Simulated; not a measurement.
Consider TiPd in the CsCl type structure (space group Pm-3m, No. 221; a = 3.134 Å; relaxed with 0.1 eV smearing). Axes: x, y, z lie along the cube axes.

Computed with PBEsol (PAW, no spin-orbit coupling).

The change: uniaxial strain ε_zz = +0.94 %, all other strain components held at zero; the atoms relax in the strained cell.

### Question
How does this affect the stress?

### Answer
The stress (xx, yy, zz, yz, xz, xy; compression positive) is (-1.7, -1.7, -1.3, 0.0, 0.0, 0.0) GPa.

### Question
What happens to the energy relative to the base?

### Answer
The energy rises by 0.6 meV/atom.

The stress across the strain axis is larger than that along it, so C12 exceeds C11: at this level the cubic structure is held by symmetry and is unstable to a tetragonal shear at constant volume. Real TiPd takes the CsCl type structure only at high temperature. No phonons were computed. The final runs are not spin-polarised.
